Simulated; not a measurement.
A self-consistent single point of TiPbO3 (P4mm, 5 atoms in the cell) with the unnamed code.

Method: LDA (PW92), PAW files made with PBE (plane waves; the unnamed code).

```yaml
crystal:
  lattice:
    - [3.81981, 0.00000, 0.00000]
    - [0.00000, 3.81981, 0.00000]
    - [0.00000, 0.00000, 4.21989]
  atoms:
    - { symbol: Ti, position: [0.50000, 0.50000, 0.58251] }
    - { symbol: Pb, position: [0.00000, 0.00000, 0.12359] }
    - { symbol: O, position: [0.00000, 0.50000, 0.49416] }
    - { symbol: O, position: [0.50000, 0.00000, 0.49416] }
    - { symbol: O, position: [0.50000, 0.50000, 0.99578] }
```

Reference input (self-consistent single point, DFT, PBE, plane waves, PAW files): kpoints.mp_grid.grid = 7 7 6; hamiltonian.xc = pbe; hamiltonian.pseudopotentials = {kind: paw} (the program's default PAW files); scf.occupations.method = fixed. This run's input differs from it in these lines:

Unnamed-code input:
```diff
@@ -14,3 +14,3 @@
 hamiltonian:
-  xc: pbe
+  xc: lda
   pseudopotentials: { paw: { folder: ./paw }, kind: paw }
```

The program printed (abridged):

```
SCF iter   1: F=—  HF=-15725.578152 eV  |F-HF|=—  |Δ(HF+E_count)|=         —  Δρ=5.88e-2  dr2=3.52e0  ethr=3.10e-3  ⟨swp⟩=4.2  Hψ=3615  notcnv=0  defer=77
all-band conjugate gradients solve this SCF's bands
preconditioner: auto → Resta (q_TF=auto, 2.580 Å⁻¹)
SCF iter   2: F=—  HF=-15724.883141 eV  |F-HF|=—  |Δ(HF+E_count)|=   6.95e-1  Δρ=3.58e-2  dr2=9.01e-1  ethr=3.10e-3  ⟨swp⟩=3.0  Hψ=2398  notcnv=0  defer=57
   [... lines left out ...]
SCF iter   7: F=—  HF=-15724.631463 eV  |F-HF|=—  |Δ(HF+E_count)|=   5.78e-5  Δρ=2.87e-4  dr2=6.44e-5  ethr=1.62e-6  ⟨swp⟩=2.0  Hψ=1439  notcnv=0  defer=107
SCF iter   8: F=—  HF=-15724.631459 eV  |F-HF|=—  |Δ(HF+E_count)|=   3.71e-6  Δρ=5.98e-5  dr2=2.69e-6  ethr=1.46e-7  ⟨swp⟩=2.0  Hψ=1424  notcnv=0  defer=63
SCF iter   9: F=—  HF=-15724.631459 eV  |F-HF|=—  |Δ(HF+E_count)|=   4.08e-8  Δρ=1.59e-5  dr2=2.05e-7  ethr=6.11e-9  ⟨swp⟩=2.5  Hψ=1758  notcnv=0  defer=64
SCF iter  10: F=-15724.631459 eV  HF=-15724.631459 eV  |F-HF|=5.98e-9  |Δ(HF+E_count)|=   3.42e-8  Δρ=3.08e-6  dr2=9.20e-9  ethr=2.27e-10  ⟨swp⟩=11.3  Hψ=5414  notcnv=0
SCF 1 converged in 10 iterations: F = -15724.631459 eV  dr2 = 9.20e-9
Free energy (F): -15724.631459 eV
Internal energy: -15724.631459 eV  (E = F + TS)
E sigma→0 (E₀):  -15724.631459 eV
Fermi energy:    10.425381 eV
--- Forces (eV/Å), atoms counted from 1 ---
  atom   1  Ti    -0.00000000    -0.00000000    -0.16743485
  atom   2  Pb    -0.00000000    -0.00000000    -0.07405611
  atom   3  O     -0.00000000     0.00000000    -0.03887936
  atom   4  O     -0.00000000     0.00000000    -0.03887936
  atom   5  O      0.00000000    -0.00000000     0.31924930
--- Stress (GPa, compression-positive) ---
        0.653718      -0.000000       0.000000
       -0.000000       0.653718      -0.000000
        0.000000      -0.000000       0.713932
  P = ⅓ Tr σ = 0.6738 GPa (6.738 kbar)
  The stress holds the Pulay correction. Without it, at fixed plane waves, as pw.x and ABINIT print it: P = 0.1853 GPa
```

The run converged in 10 iterations. Against the reference run the pressure goes from 12.37 to 0.67 GPa, the largest force goes from 0.625 to 0.319 eV/Å and the gap on the mesh goes from 1.885 to 1.815 eV.

The starting cell comes from a database of computed structures (which also holds hypothetical and non-ambient phases and stackings), without a prior relaxation at this level. Its lattice was rescaled by a random factor within 2.5 % of one. Spin-orbit coupling is off. The unnamed code's pressure includes its estimate of the finite-basis (Pulay) stress.
